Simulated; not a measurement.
Runs on several systems. Levels: (1) DFT, LDA, plane waves, the program's default PAW files; (2) DFT, PBEsol, plane waves, the program's default PAW files, spin-polarised; (3) DFT, PBE, plane waves, the program's default PAW files; (4) DFT, PBEsol, plane waves, the program's default PAW files. Common settings: task = single point, kind of files = paw, scf.occupations.method = fermi_dirac, output.forces = true, binding of workers (--pin) = off, k-point pools (--kpoint-pools) = 1, memory maximum (--max-ram) = 8GiB, accuracy = medium (default), basis.precision = auto (default), scf.eigensolver.kind = auto (default), scf.mixing.algorithm = auto (default), scf.mixing.preconditioner = auto (default), scf.lower_state_search = light (default).

One run each, counts alone.

```tsv
no.	system	kind	level	kpoints.mp_grid.grid	hamiltonian.xc	scf.occupations.width	magnetization.spin_polarized	cell edges (Å)	k-points after symmetry	bands at the start	electrons	layout	applications of H to a band
1	CsAu(IO3)4, atoms displaced (from the phase in space group 5, mp-1105854) (O12I4CsAu), 18 atoms	compound, bulk	(1)	4×4×4	lda	0.05 eV	not set	7.7×7.7×8.7	36	102	168	4 threads	83969
2	Si, atoms displaced (from the phase in space group 227, mp-149), 2 atoms	group-14 elements, bulk	(1)	6×6×6	lda	0.05 eV	not set	3.8×3.8×3.8	112	8	8	4 threads	18088
3	TmAs, atoms displaced (from the phase in space group 225, mp-1101), 2 atoms, spin-polarised from a ferromagnetic start (2 μB on Tm)	compound, bulk, spin-polarised	(2)	6×6×6	pbesol	0.05 eV	true	4.0×4.0×4.0	112	24	38	4 threads	268477
4	YN, long cell, atoms displaced (from the phase in space group 225, mp-2114) (N6Y6), 12 atoms	compound, long cell	(3)	8×8×2	pbe	0.05 eV	not set	3.5×3.5×20.8	68	60	96	4 threads	49693
5	MoS2 monolayer (from the phase in space group 187, mp-1023924), 3 atoms, spin-polarised from a ferromagnetic start (2 μB on Mo), ending non-magnetic	compound, long cell, spin-polarised	(4)	6×6×1	pbesol	0.05 eV	true	3.2×3.2×17.3	7	18	26	4 threads	7054
6	Sn (from the phase in space group 227, mp-117), 2 atoms	zero-gap semimetal (grey tin), bulk	(3)	8×8×8	pbe	0.1 eV	not set	4.6×4.6×4.6	29	18	28	4 threads	9969
7	Rb2LiScCl6, primitive cell, atoms displaced (from the phase in space group 225, mp-1113928) (LiCl6ScRb2), 10 atoms	compound, bulk	(1)	4×4×4	lda	0.05 eV	not set	7.2×7.2×7.2	36	47	74	4 threads	26821
```

Changes, each made alone in every run:
A. scf.eigensolver.mixed_precision: false (default) → true
B. scf.eigensolver.kind: auto (default) → davidson; scf.eigensolver.cushion: auto (default) → true

Task: Where does each change help in applications of H to a band, and where does it hurt (bar: 25 % and three or more)?

Result: 
- A helps for no system and costs for 1, 3, 4, 5, 7; within the bar: 2, 6.
- B helps for no system and costs for 1, 3, 4, 6, 7; within the bar: 2, 5.

```csv
no.,before,A (ratio),B (ratio)
1,83969,111788 (1.3),116921 (1.4)
2,18088,18753 (1.0),20711 (1.1)
3,268477,367994 (1.4),367874 (1.4)
4,49693,79668 (1.6),85273 (1.7)
5,7054,9242 (1.3),8345 (1.2)
6,9969,11750 (1.2),12836 (1.3)
7,26821,37094 (1.4),39534 (1.5)
```

Pairs with a ratio agree in their result (bars such as 1.0 meV/atom in energy, 10 meV/Å in forces (largest component), 0.020 μB/atom in magnetization, 0.020 μB/atom in absolute magnetization). An iteration's cost differs between solvers, so these counts don't give the time.

Keys are those of the program.
